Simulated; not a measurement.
# A self-consistent single point of the (110) slab of YTi (cut from a parent of space group no. 221; 6 atoms in the cell) with the unnamed code

Method of the run: PBE, PAW files (plane waves; the unnamed code).

Input:

Unnamed-code input:
```yaml
crystal:
  lattice:
    - [3.65809000, 0.00000000, 0.00000000]
    - [0.00000000, 5.17332000, 0.00000000]
    - [0.00000000, 0.00000000, 17.17330000]
  atoms:
    - { symbol: Y, position: [-0.02205100, 0.93056400, 0.34560000] }
    - { symbol: Y, position: [0.01574800, 0.43415300, 0.49735700] }
    - { symbol: Y, position: [-0.00202900, 0.89824000, 0.65952000] }
    - { symbol: Ti, position: [0.51924800, 0.40395300, 0.34932600], spin: 1.0 }
    - { symbol: Ti, position: [0.50490400, 0.90604000, 0.50081900], spin: 1.0 }
    - { symbol: Ti, position: [0.48418100, 0.42705300, 0.64738500], spin: 1.0 }
kpoints:
  mp_grid:
    grid: [6, 4, 1]
hamiltonian:
  xc: pbe
  pseudopotentials:
    paw: { folder: ./paw }
    kind: paw
magnetization:
  spin_polarized: true
scf:
  occupations:
    method: gaussian
    width: 0.0073 Ry
output:
  forces: true
  eigenvalues: true
  stress: true
```

Output, abridged:

```
WARN basis.ecutwfc = 420 eV, the default
WARN dft: RAYON_NUM_THREADS=1 ignored (pool sized by the plan → 1); use --threads N
Pseudopotentials: kind: paw
Pseudopotential: Y, paw, valence charge 11
Pseudopotential: Ti, paw, valence charge 12
Crystal: 6 atoms, lattice volume = 324.996 Å³
Basis set: ecut = 420 eV, 6353 PW (Γ), exchange–correlation on 50×72×240 points (8 copies of the dense FFT grid, shifted against one another)
Bands: 44, of which v1, the nominal top of the filled ones, is band 35 counted from 1 (34 counted from 0)
Symmetry: 1 space group operations
Space group: P1 (ITA 1), of the structure as read, at distance tolerance 6.9e-5 Å
Magnetic group: BNS 1.1 (UNI 1), of the structure as read, at distance tolerance 6.9e-5 Å
k-points: 14 of 24 (time reversal used)
Initial density: superposition of atomic densities (neutral atoms: chi_scale 0, normalization atom)
Starting moments: Σ|m| = 3 μB on 3 of 6 sites
Initial wavefunctions: pseudopotential atomic-orbital guess
Eigensolver: davidson
Functional: x = pbe(κ = 0.804, μ = 0.2195149727645171), c = pbe(β = 0.06672455060314922)
SCF iter   1: F=—  HF=-19043.872572 eV  |F-HF|=—  |Δ(HF+E_count)|=         —  Δρ=2.15e-2 (↑2.15e-2 ↓1.66e-2)  dr2=3.76e1  dr2_m=4.42e-1  M=1.424 μB ∫|m|=1.660 μB  β_m=0.30  ethr=3.10e-3  ⟨swp⟩=8.7  Hψ=5470  notcnv=0
Mixer restart at iter 1: flushing history
all-band conjugate gradients solve this SCF's bands
preconditioner: auto → LDOS
spin=Collinear: LDOS preconditioning applied to the charge; magnetization (m = ρ↑ − ρ↓) channel mixes plain (no charge-response kernel on spin).
SCF iter   2: F=—  HF=-19041.002837 eV  |F-HF|=—  |Δ(HF+E_count)|=    2.87e0  Δρ=1.41e-2 (↑1.41e-2 ↓1.00e-2)  dr2=1.49e1  dr2_m=1.42e-1  M=2.035 μB ∫|m|=2.098 μB  β_m=0.53  ethr=3.10e-3  ⟨swp⟩=3.1  Hψ=2106  notcnv=0  defer=49
SCF iter   3: F=—  HF=-19039.977508 eV  |F-HF|=—  |Δ(HF+E_count)|=    1.03e0  Δρ=8.56e-3 (↑7.55e-3 ↓8.56e-3)  dr2=5.95e0  dr2_m=3.77e-2  M=3.366 μB ∫|m|=3.368 μB  β_m=0.62  ethr=3.10e-3  ⟨swp⟩=3.9  Hψ=2451  notcnv=0  defer=49
   [... lines left out ...]
SCF iter  17: F=—  HF=-19039.982515 eV  |F-HF|=—  |Δ(HF+E_count)|=   3.21e-8  Δρ=8.78e-6 (↑8.78e-6 ↓6.63e-6)  dr2=2.12e-7  dr2_m=1.54e-7  M=7.015 μB ∫|m|=7.015 μB  β_m=0.95  ethr=3.14e-9  ⟨swp⟩=2.1  Hψ=2226  notcnv=0  defer=26
SCF iter  18: F=—  HF=-19039.982516 eV  |F-HF|=—  |Δ(HF+E_count)|=   3.38e-7  Δρ=4.42e-6 (↑4.42e-6 ↓3.48e-6)  dr2=6.75e-8  dr2_m=3.55e-8  M=7.017 μB ∫|m|=7.018 μB  β_m=0.98  ethr=3.07e-10  ⟨swp⟩=2.2  Hψ=2236  notcnv=0  defer=26
SCF iter  19: F=—  HF=-19039.982516 eV  |F-HF|=—  |Δ(HF+E_count)|=   2.02e-7  Δρ=2.07e-6 (↑2.07e-6 ↓1.48e-6)  dr2=9.83e-9  dr2_m=7.53e-9  M=7.017 μB ∫|m|=7.017 μB  β_m=0.99  ethr=9.79e-11  ⟨swp⟩=3.0  Hψ=2347  notcnv=0  defer=26
SCF iter  20: F=-19039.982516 eV  HF=-19039.982516 eV  |F-HF|=1.09e-8  |Δ(HF+E_count)|=   3.92e-8  Δρ=1.00e-6 (↑1.00e-6 ↓6.85e-7)  dr2=1.46e-8  dr2_m=9.22e-10  M=7.018 μB ∫|m|=7.018 μB  ethr=1.42e-11  ⟨swp⟩=9.5  Hψ=4999  notcnv=0
SCF 1 converged in 20 iterations: F = -19039.982516 eV  dr2 = 1.46e-8
Crystal: 6 atoms, lattice volume = 324.996 Å³
Initial density: read from a saved state, or passed on in memory by an earlier SCF of this step, an earlier step, the calling program or the single point that …
Starting moments: Σ|m| = 3 μB on 3 of 6 sites; this step starts from the density that it was given
Initial wavefunctions: those read from a saved state, or passed on in memory by an earlier step or the calling program
iter 1 solved again at ethr=2.11e-11 eV; its pass at ethr=1.45e-6 eV (dr2=1.45e-8 eV) is discarded
SCF iter   1: F=—  HF=-19039.982516 eV  |F-HF|=—  |Δ(HF+E_count)|=         —  Δρ=1.00e-6 (↑1.00e-6 ↓6.83e-7)  dr2=1.45e-8  dr2_m=9.21e-10  M=7.018 μB ∫|m|=7.018 μB  ethr=2.11e-11  ⟨swp⟩=1.0  Hψ=6495  notcnv=0
preconditioner: auto → LDOS
spin=Collinear: LDOS preconditioning applied to the charge; magnetization (m = ρ↑ − ρ↓) channel mixes plain (no charge-response kernel on spin).
SCF iter   2: F=—  HF=-19040.594574 eV  |F-HF|=—  |Δ(HF+E_count)|=   6.12e-1  Δρ=2.19e-2 (↑1.34e-2 ↓2.19e-2)  dr2=1.82e1  dr2_m=2.41e-1  M=5.621 μB ∫|m|=6.618 μB  ethr=1.45e-6  ⟨swp⟩=1.0  Hψ=7435  notcnv=0
SCF iter   3: F=—  HF=-19039.986211 eV  |F-HF|=—  |Δ(HF+E_count)|=   6.08e-1  Δρ=1.19e-3 (↑1.19e-3 ↓9.82e-4)  dr2=7.81e-2  dr2_m=1.27e-3  M=4.351 μB ∫|m|=6.546 μB  ethr=3.19e-6  ⟨swp⟩=1.0  Hψ=4523  notcnv=0
SCF iter   4: F=—  HF=-19039.983334 eV  |F-HF|=—  |Δ(HF+E_count)|=   2.88e-3  Δρ=2.99e-4 (↑2.99e-4 ↓1.55e-4)  dr2=1.63e-3  dr2_m=6.46e-5  M=4.409 μB ∫|m|=6.744 μB  ethr=1.45e-6  ⟨swp⟩=1.0  Hψ=3709  notcnv=0
the run takes no state from an SCF along what the orbitals of the run's state read of its open shells (or to have them read …
SCF converged after 20 iterations
Magnetization: 7.0176 μB (38.0088 up, 30.9912 down)
   [... lines left out ...]
Absolute magnetization: 7.0178 μB (∫|ρ↑−ρ↓|, with the PAW one-centre terms)
Free energy (F): -19039.982516 eV
Fermi energy:    3.126182 eV
   [... lines left out ...]
  max |Σ_I F_I| component: 1.84e-5 eV/Å
--- Stress (GPa, compression-positive) ---
       -0.984602      -0.067309       0.161491
       -0.067309      -0.607146       0.215671
        0.161491       0.215670      -1.564028
  P = ⅓ Tr σ = -1.0519 GPa (-10.519 kbar)
  The stress holds the Pulay correction. Without it, at fixed plane waves, as pw.x and ABINIT print it: P = -1.0581 GPa
--- Band table (eV; the first three rows and the last of 28) ---
  k-point 0 ↑: bands = ["-54.2373", "-54.2184", "-54.2031", "-39.5802", "-39.4941", "-38.8073", "-30.6133", "-30.5930", "-30.4924", "-30.4829", "-30.4709", "-30.4688", "-30.4544", "-30.4488", "-30.4192", "-19.6986", "-19.6202", "-19.6002", [...]
  k-point 1 ↑: bands = ["-54.2373", "-54.2183", "-54.2032", "-39.5805", "-39.4944", "-38.8077", "-30.6132", "-30.5930", "-30.4944", "-30.4797", "-30.4688", "-30.4671", "-30.4543", "-30.4486", "-30.4192", "-19.6992", "-19.6222", "-19.6088", [...]
  k-point 2 ↑: bands = ["-54.2373", "-54.2183", "-54.2032", "-39.5807", "-39.4947", "-38.8081", "-30.6132", "-30.5930", "-30.4965", "-30.4752", "-30.4685", "-30.4649", "-30.4542", "-30.4484", "-30.4191", "-19.6999", "-19.6224", "-19.6192", [...]
  k-point 13 ↓: bands = ["-53.4542", "-52.9665", "-52.9408", "-39.3772", "-39.3061", "-38.6797", "-29.8037", "-29.6897", "-29.6509", "-29.2940", "-29.2803", "-29.2686", "-29.2506", "-29.1883", "-29.1779", "-19.4642", "-19.4381", "-19.4156", [...]
```

The run converged in 20 iterations. Four more went into a second SCF, started from the converged density, whose state was not taken.

The starting cell comes from a database of computed structures (which also holds hypothetical and non-ambient phases and stackings), without a prior relaxation at this level. The slab is cut from that crystal, and its faces are unrelaxed. Its atoms were displaced at random. The magnetic order is the one reached from the typed start; others were not searched systematically.

These are the values that this program gave, and no reference: magnetic slabs can end in a higher state.

Cost on one core of a shared machine: roughly 90 s.
